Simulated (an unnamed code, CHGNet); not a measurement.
For Li2O2 (P6₃/mmc, No. 194), the machine-learned potential CHGNet 0.3.0 (trained on PBE and PBE+U data) gives:

| Item | Result |
|---|---|
| lattice parameter a | 3.175 Å |
| c axis length | 7.634 Å |

Problem. What does r²SCAN+rVV10 in the unnamed code (plane waves, PAW) give for the same quantities?

Solution. 
- lattice constant a: 3.101 Å (drops by 2.3 %)
- lattice parameter c: 7.563 Å (falls by 0.9 %)

Changes are worked out from the printed values.

Unless a cell is named, each level is at its own relaxed cell (CHGNet 0.3.0 8.33, r²SCAN+rVV10 7.87 Å³/atom).

Caveats: the relaxation could not lower the start's symmetry, so the cell can be a saddle point above a distorted one (CHGNet 0.3.0, r²SCAN+rVV10). The unnamed code's density-functional and Hartree–Fock values are scalar-relativistic unless marked +SOC, with PAW data made under PBE.

The unnamed code is a first-principles code.
